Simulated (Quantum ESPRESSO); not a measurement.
Quantum ESPRESSO run on Te2Ru (P1, 6 atoms in the cell): self-consistent single point.

Level of theory: PBEsol, GBRV 1.5 ultrasoft (PBESOL) pseudopotentials (plane waves; Quantum ESPRESSO).

The change in words: atoms moved at random. Reference geometry:
```xyz
6
Lattice="5.2760 0.0000 0.0000 0.0000 6.3712 0.0000 0.0000 0.0000 3.9997" Properties=species:S:1:pos:R:3 pbc="T T T"
Te     1.1597     2.3376     0.0000
Te     4.1163     4.0335     0.0000
Te     3.7977     0.8479     1.9999
Te     1.4783     5.5232     1.9999
Ru     0.0000     0.0000     0.0000
Ru     2.6380     3.1856     1.9999
```

Reference input (self-consistent single point, DFT, PBEsol, plane waves, GBRV 1.5 ultrasoft (PBESOL) pseudopotentials): ecutwfc = 40 Ry; ecutrho = 320 Ry; occupations = smearing; smearing = fermi-dirac; degauss = 0.000734986 Ry; potentials = {Te: te_pbesol_v1.uspp.F.UPF, Ru: ru_pbesol_v1.2.uspp.F.UPF}; K_POINTS = automatic 3 3 4 0 0 0; conv_thr = 1e-10 Ry; mixing_beta = 0.7. This run's input differs from it in these lines:

```diff
@@ -8,6 +8,3 @@
 &SYSTEM
-    ibrav = 8,
-    celldm(1) = 9.9701421212,
-    celldm(2) = 1.207582981866,
-    celldm(3) = 0.758103720035,
+    ibrav = 0,
     nat = 6,
@@ -28,10 +25,14 @@
 ATOMIC_POSITIONS {crystal}
-Te    0.2198100000    0.3669100000    0.0000000000
-Te    0.7801900000    0.6330900000    0.0000000000
-Te    0.7198100000    0.1330900000    0.5000000000
-Te    0.2801900000    0.8669100000    0.5000000000
-Ru    0.0000000000    0.0000000000    0.0000000000
-Ru    0.5000000000    0.5000000000    0.5000000000
+Te    0.2207770000    0.3706350000    0.0017210000
+Te    0.7749490000    0.6324530000    0.0027120000
+Te    0.7216870000    0.1289470000    0.4965820000
+Te    0.2791380000    0.8756930000    0.4989950000
+Ru    0.0086920000   -0.0100890000    0.0140890000
+Ru    0.4947570000    0.5023610000    0.4859020000
 K_POINTS {automatic}
 3 3 4  0 0 0
+CELL_PARAMETERS {angstrom}
+   5.2759720000     0.0000000000     0.0000000000
+   0.0000000000     6.3711740000     0.0000000000
+   0.0000000000     0.0000000000     3.9997340000
```

Log, with long lists cut:

```
     Self-consistent Calculation

     iteration #  1     ecut=    40.00 Ry     beta= 0.70

     negative rho (up, down):  1.460E-01 0.000E+00

     total energy              =    -493.72395166 Ry
     estimated scf accuracy    <       1.21713315 Ry

     iteration #  2     ecut=    40.00 Ry     beta= 0.70

     negative rho (up, down):  1.445E-01 0.000E+00

     total energy              =    -493.31228000 Ry
     estimated scf accuracy    <       6.76165284 Ry

     iteration #  3     ecut=    40.00 Ry     beta= 0.70

     negative rho (up, down):  1.449E-01 0.000E+00

     total energy              =    -494.34263706 Ry
     estimated scf accuracy    <       0.05270448 Ry

   [... 9 blocks of this kind left out ...]

     iteration # 13     ecut=    40.00 Ry     beta= 0.70

     negative rho (up, down):  1.458E-01 0.000E+00

     total energy              =    -494.35137477 Ry
     estimated scf accuracy    <          1.4E-10 Ry

     iteration # 14     ecut=    40.00 Ry     beta= 0.70

     negative rho (up, down):  1.458E-01 0.000E+00
     End of self-consistent calculation

     the Fermi energy is    11.8836 ev

!    total energy              =    -494.35137477 Ry
     estimated scf accuracy    <          2.1E-11 Ry
     smearing contrib. (-TS)   =      -0.00000000 Ry
     internal energy E=F+TS    =    -494.35137477 Ry

     convergence has been achieved in  14 iterations

     negative rho (up, down):  1.458E-01 0.000E+00

     Forces acting on atoms (cartesian axes, Ry/au):

     atom    1 type  1   force =    -0.01328911   -0.01668317   -0.01902795
     atom    2 type  1   force =     0.00609820   -0.00111528   -0.01921827
     atom    3 type  1   force =     0.00237629    0.01463169    0.01702283
     atom    4 type  1   force =     0.01709226   -0.04186142    0.02187843
     atom    5 type  2   force =    -0.02787507    0.04925302   -0.03893691
   [... lines left out ...]
     Total force =     0.103456     Total SCF correction =     0.000029
   [... lines left out ...]

     negative rho (up, down):  1.458E-01 0.000E+00
          total   stress  (Ry/bohr**3)                   (kbar)     P=       27.51
   0.00018582   0.00003034   0.00001909           27.33        4.46        2.81
   0.00003034   0.00010194  -0.00000521            4.46       15.00       -0.77
   0.00001909  -0.00000521   0.00027327            2.81       -0.77       40.20

   JOB DONE.
```

The run converged in 14 iterations. Against the reference run the free energy rises by 28.2 meV/atom, the pressure goes from 1.97 to 2.75 GPa, the largest force goes from 0.077 to 1.766 eV/Å and the gap on the mesh goes from 0.533 to 0.543 eV.

The starting cell comes from a database of computed structures (which also holds hypothetical and non-ambient phases and stackings), without a prior relaxation at this level. Its lattice was rescaled by a random factor within 2.5 % of one. For this run, on top of that: atoms moved at random. Spin-orbit coupling is off. Forces in this geometry exceed 1 eV/Å.

Cost on one core of a shared machine: roughly 2 min.
